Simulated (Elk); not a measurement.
Elk run on FeS2 (Pnnm, 6 atoms in the cell): self-consistent single point.

Computed with Elk with PBE, all-electron FP-LAPW, Elk's shipped species files, APW+lo basis with extra local orbitals.

The change in words: lattice scaled by 0.98. Reference geometry:
```
CELL_PARAMETERS angstrom
      4.50572     0.00000     0.00000
      0.00000     5.49421     0.00000
      0.00000     0.00000     3.43884
ATOMIC_POSITIONS crystal
  Fe 0.50000 0.50000 0.50000
  Fe 0.00000 0.00000 0.00000
  S  0.29959 0.87818 0.50000
  S  0.70041 0.12182 0.50000
  S  0.79959 0.62182 0.00000
  S  0.20041 0.37818 0.00000
```

Reference input (self-consistent single point, DFT, PBE, all-electron FP-LAPW, Elk's shipped species files, APW+lo basis with extra local orbitals): xctype = 20; rgkmax = 8; stype = 0; swidth = 0.0001 Ha; ngridk = 4 3 5; tforce = true; gmaxvr = 18 1/bohr; lmaxapw = 10; lmaxo = 8; nxlo = 2; lorbcnd = true; lradstp = 2. This run's input differs from it in these lines:

```diff
@@ -46,5 +46,5 @@
 avec
-    8.5145843532    0.0000000000    0.0000000000
-    0.0000000000   10.3825465020    0.0000000000
-    0.0000000000    0.0000000000    6.4984582275
+    8.3442935732    0.0000000000    0.0000000000
+    0.0000000000   10.1748958365    0.0000000000
+    0.0000000000    0.0000000000    6.3684885338
```

Output (repeated stretches shortened):

```
│ Self-consistent loop started │
│ Loop number : 1 │
 total energy                :     -4177.74074738
│ Loop number : 2 │
 total energy                :     -4175.89551041
RMS change in Kohn-Sham potential (target) :   0.3813265729     (  0.1000000000E-05)
Absolute change in total energy (target)   :    1.845236971     (  0.1000000000E-03)
│ Loop number : 3 │
 total energy                :     -4177.07917873
RMS change in Kohn-Sham potential (target) :   0.3868817617     (  0.1000000000E-05)
Absolute change in total energy (target)   :   0.7223590785     (  0.1000000000E-03)
│ Loop number : 4 │
   [... lines left out ...]
Absolute change in total energy (target)   :   0.1157694478E-03 (  0.1000000000E-03)
│ Loop number : 17 │
 total energy                :     -4142.59534054
RMS change in Kohn-Sham potential (target) :   0.1985775898E-06 (  0.1000000000E-05)
Absolute change in total energy (target)   :   0.1249495272E-03 (  0.1000000000E-03)
│ Loop number : 18 │
 total energy                :     -4142.59533671
RMS change in Kohn-Sham potential (target) :   0.8662945341E-07 (  0.1000000000E-05)
Absolute change in total energy (target)   :   0.3507258589E-04 (  0.1000000000E-03)
Convergence targets achieved

│ Loop number : 19 │

Energies :
 Fermi                       :     0.360339969192
 total energy                :     -4142.59534139

Density of states at Fermi energy :   0.8774035527E-05
 (states/Hartree/unit cell)

Estimated indirect band gap :   0.3950002316E-01
 from k-point      8 to k-point     16
Estimated direct band gap   :   0.4688180319E-01
 at k-point      9

Charges :
 core                        :    60.00000000
 valence                     :    56.00000000
 interstitial                :    10.86937954
 muffin-tins (core leakage)
  species :    1 (Fe)
   atom    1                 :    24.78872339     (  0.1321431853E-10)
   atom    2                 :    24.78872339     (  0.1321431853E-10)
  species :    2 (S)
   atom    1                 :    13.88829342     (  0.2973005173E-03)
   [... lines left out ...]
   total force               :    -0.00563108    0.00327042    0.00000000
   total magnitude           :     0.00651189
  atom :    4
   Hellmann-Feynman          :     0.17666978   -0.13856286    0.00000000
   IBS                       :    -0.17103871    0.13529244    0.00000000
   total force               :     0.00563108   -0.00327042    0.00000000
   total magnitude           :     0.00651189
```

The run converged in 19 iterations. The count includes the last loop, which Elk runs after its targets are met. Against the reference run the gap on the mesh goes from 0.915 to 1.075 eV.

The starting cell comes from a database of computed structures (which also holds hypothetical and non-ambient phases and stackings), without a prior relaxation at this level. Its lattice was rescaled by a random factor within 2.5 % of one. For this run, on top of that: lattice scaled by 0.98. Values depend on the basis (sphere radii, cutoffs, local orbitals), which need not be converged. The printed forces are unchecked at these settings and may be well off: they are small remainders of large Hellmann-Feynman and IBS terms that nearly cancel.

Cost on one core of a shared machine: roughly 8 min.
